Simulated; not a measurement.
Start of a relaxation of fcc Ag (0 0 1) on tetragonal BaTiO3 (1 0 0) (film strained to the substrate, started from cuts of the bulks and a machine-learned relaxation; slabs Ba4O10Ti3 and Ag12, which can lie off the formulas), prepared with a machine-learned potential:

```
CELL_PARAMETERS angstrom
      4.20232     0.00000     0.00380
      0.00000     3.98572     0.00523
      2.12616    -1.95650    29.17030
ATOMIC_POSITIONS crystal
  Ba 0.98278 0.03531 0.05770
  O  0.44757 0.52926 0.05810
  Ba 0.91279 0.09778 0.19367
  Ti 0.46140 0.56619 0.12359
  O  0.90161 0.56281 0.12323
  O  0.38082 0.59570 0.19348
  O  0.41664 0.06110 0.12385
  Ba 0.84357 0.16221 0.33123
  Ti 0.39191 0.63099 0.26257
  O  0.82766 0.62984 0.26220
  O  0.31243 0.66212 0.33031
  O  0.34415 0.12902 0.26211
  Ba 0.77588 0.22374 0.46847
  Ti 0.32178 0.69307 0.40140
  O  0.76135 0.69485 0.40123
  O  0.24041 0.72868 0.46600
  O  0.27667 0.19614 0.40029
  Ag 0.67349 0.25071 0.65650
  Ag 0.17332 0.75052 0.65636
  Ag 0.21126 0.21830 0.58519
  Ag 0.71028 0.71832 0.58518
  Ag 0.59818 0.31741 0.80186
  Ag 0.09810 0.81723 0.80198
  Ag 0.13564 0.28321 0.72924
  Ag 0.63561 0.78359 0.72922
  Ag 0.52261 0.39183 0.94880
  Ag 0.02464 0.88626 0.94362
  Ag 0.06093 0.35332 0.87447
  Ag 0.56042 0.85393 0.87503
```

All values below come from PBE (plane waves to 420 eV, PAW). Spin–orbit coupling is left out; the runs are not spin-polarised. Its k-point mesh 8×8×1, Fermi–Dirac width 0.05 eV.

Held fixed: cell quantities a, b, gamma; free forces relaxed under 0.04 eV/Å.

Q: What does it relax into, and how much energy is released?

A: The energy falls by 0.156 eV, and the end has space group P1.

```
CELL_PARAMETERS angstrom
      4.20227     0.00007     0.02074
      0.00013     3.98554    -0.03765
      2.24376    -2.27007    29.07867
ATOMIC_POSITIONS crystal
  Ba 0.98598 0.99346 0.05628
  O  0.45595 0.48746 0.05063
  Ba 0.91220 0.07886 0.18992
  Ti 0.46530 0.53650 0.12012
  O  0.90366 0.53241 0.11922
  O  0.38319 0.57517 0.18703
  O  0.42245 0.03065 0.11893
  Ba 0.83930 0.16534 0.32657
  Ti 0.39157 0.62375 0.25910
  O  0.82609 0.62093 0.25725
  O  0.30881 0.66442 0.32472
  O  0.34627 0.11980 0.25663
  Ba 0.77674 0.25080 0.46327
  Ti 0.31544 0.70894 0.39837
  O  0.75535 0.71065 0.39679
  O  0.22732 0.75335 0.46168
  O  0.27135 0.21082 0.39545
  Ag 0.68013 0.24348 0.66208
  Ag 0.18003 0.74331 0.66211
  Ag 0.22155 0.19675 0.58964
  Ag 0.72092 0.69748 0.59035
  Ag 0.59708 0.33670 0.80819
  Ag 0.09737 0.83624 0.80772
  Ag 0.13867 0.28986 0.73482
  Ag 0.63863 0.78993 0.73491
  Ag 0.51091 0.43665 0.96690
  Ag 0.01938 0.92419 0.94636
  Ag 0.05675 0.38202 0.87976
  Ag 0.55553 0.88352 0.88206
```
